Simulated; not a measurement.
**SnO: tensor shear ε_xz = +1.33 %**

Consider SnO (space group P4/nmm, No. 129; a = 3.837 Å, c = 4.759 Å; layered, stacked along the Cartesian z axis). Axes: x, y, z lie along a, b, c of the conventional cell.

It is then changed as follows: a pure shear with ε_xz = ε_zx = 0.0133, atoms relaxed at fixed cell.

Level of theory: PBE-D3(BJ) (PAW, without spin-orbit coupling). Settings: 12×12×10 k-points, 0.05 eV Fermi–Dirac smearing.

```tsv
quantity	base	changed	shift
volume per atom	17.52 Å³	17.51 Å³	-0.003 Å³
space group	P4/nmm (No. 129)	P2_1/m (No. 11)	–
shortest interatomic distance	2.241 Å	2.238 Å	-0.003 Å
energy relative to the base (free energy F)	0 meV/atom	+1.1 meV/atom	+1.1 meV/atom
pressure (mean of the normal stresses, compression positive)	0.0 GPa	0.0 GPa	0.0 GPa
band gap	zero	zero	–
largest internal atomic displacement	–	0.024 Å	–
stress (xx, yy, zz, yz, xz, xy; compression positive) (rough)	–	(0.0, 0.0, 0.0, 0.0, -0.8, 0.0) GPa	–
```

Final structure:

```xyz
4
Lattice="3.8371 0.0000 0.0510 0.0000 3.8371 0.0000 0.0633 0.0000 4.7588" Properties=species:S:1:pos:R:3 pbc="T T T"
Sn     1.9899     0.0000     3.6262
Sn    -0.0081     1.9185     1.1582
O      1.9226     1.9185     0.0259
O     -0.0041     0.0000    -0.0004
```

Cost of the whole job for the changed cell (relaxation, final SCF and bands): roughly 2.4 core-minutes.

Without a gap, meshes like the base's 12×12×10 leave anisotropic stresses uncertain by several tenths of a GPa, and small strain energies with them. The cells carry an imposed strain or load. No phonon test of stability was made. All final runs are without spin polarisation. The zero or small gap of SnO can change with the level of theory.
